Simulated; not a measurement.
## How the Voigt–Reuss–Hill shear modulus of white tin (β-Sn) moves with the method

No measured value is used here.

```csv
level (code),value (GPa),cell (Å³/atom)
LDA,19.1,26.17
PBE,9.64,28.41
PBEsol,14.2,26.88
```

Each level is taken at its own relaxed cell. The program's density-functional and Hartree–Fock values are scalar-relativistic unless marked +SOC, with PAW data made under PBE.

The program is an electronic-structure code.
